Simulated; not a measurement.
The reference is ZnGeP2 in the chalcopyrite structure (space group I-42d, No. 122; a = 5.500 Å, c = 10.845 Å). Axes: x, y, z lie along a, b, c of the conventional cell.

Method: PBE (PAW, without spin-orbit coupling).

The change: tensor shear ε_xz = +2.00 % (engineering shear γ = 0.0400), atoms relaxed at fixed cell.

### Question
Predict the stress tensor and what it implies for the stiffness.

### Answer
Stress of the strained cell less that of the base (GPa, compression positive):
```
   0.08    0.00   -2.51
   0.00    0.00    0.00
  -2.51    0.00    0.08
```

Then −Δσ/γ with γ = 2ε = 0.0400 gives secant stiffness values (nonlinear terms included at this strain): C55 ≈ 63 GPa.

As a check, the harmonic strain energy −½ V₀ Δσ:ε is 6.4 meV/atom; the computed energy rise is 6.4 meV/atom.

Whether these cells are dynamically stable was not tested.
